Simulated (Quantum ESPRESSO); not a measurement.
Worked example: self-consistent single point of Mg14NiSn (Amm2, 16 atoms in the cell) in Quantum ESPRESSO.

Level of theory: PBEsol, SSSP 1.1.2 efficiency (PBE) pseudopotentials (plane waves; Quantum ESPRESSO).

```
CELL_PARAMETERS angstrom
     10.15250     0.00000     0.00000
      0.00000     3.13914     5.39050
      0.00000    -3.13914     5.39050
ATOMIC_POSITIONS crystal
  Mg 0.00000 0.16607 0.16607
  Mg 0.00000 0.66464 0.66464
  Mg 0.50000 0.16259 0.66471
  Mg 0.50000 0.66471 0.16259
  Mg 0.00000 0.16985 0.66517
  Mg 0.00000 0.66517 0.16985
  Mg 0.26399 0.32836 0.84402
  Mg 0.73601 0.84402 0.32836
  Mg 0.73601 0.32836 0.84402
  Mg 0.26399 0.84402 0.32836
  Mg 0.26194 0.32819 0.32819
  Mg 0.73806 0.32819 0.32819
  Mg 0.24650 0.83348 0.83348
  Mg 0.75350 0.83348 0.83348
  Ni 0.50000 0.16880 0.16880
  Sn 0.50000 0.67004 0.67004
```

Reference input (self-consistent single point, DFT, PBEsol, plane waves, SSSP 1.1.2 efficiency (PBE) pseudopotentials): ecutwfc = 50 Ry; ecutrho = 400 Ry; occupations = smearing; smearing = marzari-vanderbilt; degauss = 0.0073499 Ry; input_dft = pbesol; potentials = {Mg: Mg.pbe-n-kjpaw_psl.0.3.0.UPF, Ni: ni_pbe_v1.4.uspp.F.UPF, Sn: Sn_pbe_v1.uspp.F.UPF}; K_POINTS = automatic 2 5 5 1 1 1; conv_thr = 1e-09 Ry; mixing_beta = 0.7. This run's input differs from it in these lines:

```diff
@@ -20,3 +20,3 @@
 &ELECTRONS
-  conv_thr = 1.0d-9
+  conv_thr = 7.3e-03
   mixing_beta = 0.7
```

Output (repeated stretches shortened):

```
     Self-consistent Calculation

     iteration #  1     ecut=    50.00 Ry     beta= 0.70

     total energy              =    -939.12005543 Ry
     estimated scf accuracy    <      33.54378324 Ry

     iteration #  2     ecut=    50.00 Ry     beta= 0.70

     total energy              =    -957.62115036 Ry
     estimated scf accuracy    <     120.40535107 Ry

     iteration #  3     ecut=    50.00 Ry     beta= 0.70

     total energy              =    -965.81298577 Ry
     estimated scf accuracy    <      22.12262450 Ry

   [... 8 blocks of this kind left out ...]

     iteration # 12     ecut=    50.00 Ry     beta= 0.70

     total energy              =    -964.28818620 Ry
     estimated scf accuracy    <       0.00780150 Ry

     iteration # 13     ecut=    50.00 Ry     beta= 0.70
     End of self-consistent calculation

     the Fermi energy is     4.8788 ev

!    total energy              =    -964.28729825 Ry
     estimated scf accuracy    <       0.00255073 Ry
     smearing contrib. (-TS)   =      -0.00053684 Ry
     internal energy E=F+TS    =    -964.28676141 Ry

     convergence has been achieved in  13 iterations

     Forces acting on atoms (cartesian axes, Ry/au):

     atom    1 type  1   force =     0.00000000    0.00000000   -0.00087938
     atom    2 type  1   force =     0.00000000    0.00000000   -0.00154431
     atom    3 type  1   force =     0.00000000    0.00001677   -0.00082958
     atom    4 type  1   force =     0.00000000   -0.00001677   -0.00082958
     atom    5 type  1   force =     0.00000000    0.00063111    0.00108396
   [... lines left out ...]
     Total force =     0.010424     Total SCF correction =     0.007073
   [... lines left out ...]
     SCF correction compared to forces is large: reduce conv_thr to get better values

          total   stress  (Ry/bohr**3)                   (kbar)     P=       89.55
   0.00053179   0.00000000   0.00000000           78.23        0.00        0.00
   0.00000000   0.00060340   0.00000000            0.00       88.76        0.00
   0.00000000   0.00000000   0.00069110            0.00        0.00      101.66

   JOB DONE.
```

The run converged in 13 iterations. Against the reference run the free energy rises by 2.3 meV/atom, the pressure goes from -0.82 to 8.96 GPa and the largest force moves little (0.108 to 0.111 eV/Å). The full log also holds: “SCF correction compared to forces is large: reduce conv_thr to get better values”.

The starting cell comes from a database of computed structures (which also holds hypothetical and non-ambient phases and stackings), without a prior relaxation at this level. Spin polarisation is off. The pressure of about 9 GPa is an artefact of the loose conv_thr, not a sign of a compressed cell: the tightly converged reference run gives -0.82 GPa for the same cell.

Cost on one core of a shared machine: roughly 4 min.
